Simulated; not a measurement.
Density of states of the (111) slab of TiPbO3 (cut from a parent of space group no. 99; 15 atoms in the cell).

```
CELL_PARAMETERS angstrom
      5.42342     0.00000     0.00000
      2.71171     5.03013     0.00000
      0.00000     0.00000    22.63620
ATOMIC_POSITIONS crystal
  Ti 0.48316 0.46534 0.40026
  Ti 0.12847 0.17472 0.50233
  Ti 0.77378 0.88410 0.60440
  Pb 0.14593 0.13980 0.35342
  Pb 0.79124 0.84917 0.45549
  Pb 0.43655 0.55855 0.55756
  O  0.33715 0.25736 0.44228
  O  0.83715 0.25736 0.44228
  O  0.33657 0.75851 0.44244
  O  0.98246 0.96674 0.54435
  O  0.48246 0.96674 0.54435
  O  0.98189 0.46789 0.54451
  O  0.62777 0.67611 0.64642
  O  0.12777 0.67611 0.64642
  O  0.62720 0.17726 0.64658
```

Level of theory: PBE, PAW files (plane waves).

SCF settings: kpoints.mp_grid.grid = 4 4 1; hamiltonian.xc = pbe; hamiltonian.pseudopotentials = {kind: paw} (the program's default PAW files); scf.occupations.method = cold; scf.occupations.width = 0.136 eV. Keys of the DOS step: output.dos.nscf_kmesh.grid = 8 8 1.

The starting cell comes from a database of computed structures (which also holds hypothetical and non-ambient phases and stackings), without a prior relaxation at this level. The slab is cut from that crystal, and its faces are unrelaxed. Its lattice was rescaled in the plane by a random factor within 2.5 % of one. Spin-orbit coupling is off. Spin polarisation is off, so a magnetic state, if there is one, cannot be reached. The two faces of this cut differ, and no dipole correction was used.

Total DOS (both spins), as means of the tabulated values in each energy bin; the zero is the program's Fermi level or highest filled level, and the curve is cut to this window:

(E (eV), states/eV/cell): (-7.88, 0.00); (-7.62, 0.00); (-7.38, 2.71); (-7.12, 3.66); (-6.88, 1.62); (-6.62, 0.01); (-6.38, 0.00); (-6.12, 1.41); (-5.88, 11.4); (-5.62, 5.61); (-5.38, 5.25); (-5.12, 6.51); (-4.88, 10.5); (-4.62, 6.78); (-4.38, 9.38); (-4.12, 8.28); (-3.88, 9.56); (-3.62, 11.8); (-3.38, 7.35); (-3.12, 11.4); (-2.88, 7.97); (-2.62, 6.91); (-2.38, 4.46); (-2.12, 9.22); (-1.88, 10.2); (-1.62, 4.54); (-1.38, 11.5); (-1.12, 9.79); (-0.88, 9.90); (-0.62, 12.6); (-0.38, 9.08); (-0.12, 14.1); (0.12, 10.6); (0.38, 5.93); (0.62, 4.72); (0.88, 3.29)

Around zero the curve holds about 13 states/eV/cell.

Keys are those of the program.
